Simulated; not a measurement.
Reference: SrF2 (Fm-3m), PBEsol, rigid bands (plane waves, PAW, scalar-relativistic); axes and stresses refer to this cell.

```
CELL_PARAMETERS angstrom
      0.00000     2.87888     2.87888
      2.87888     0.00000     2.87888
      2.87888     2.87888     0.00000
ATOMIC_POSITIONS crystal
  Sr 0.00000 0.00000 0.00000
  F  0.75000 0.75000 0.75000
  F  0.25000 0.25000 0.25000
```

* **Seebeck coefficient, p-type 1e19 cm⁻³**: 652 μV/K
* **Seebeck coefficient, n-type 1e19 cm⁻³**: -216 μV/K
* **electron conductivity mass**: 0.52 mₑ

Change: spin-orbit coupling switched on. What happens to Seebeck coefficient, p-type 1e19 cm⁻³, Seebeck coefficient, n-type 1e19 cm⁻³, electron conductivity mass?

Seebeck coefficient, p-type 1e19 cm⁻³ moves little, to 653 μV/K; Seebeck coefficient, n-type 1e19 cm⁻³ moves little, to -216 μV/K; electron conductivity mass moves little, to 0.52 mₑ.

Masses are for dilute carriers at 300 K, harmonic means over directions unless an axis is named. Seebeck coefficients are for the stated density at 300 K, with one relaxation time for all states and whether or not that doping can be reached. Spin-orbit coupling is left out unless a row names it.
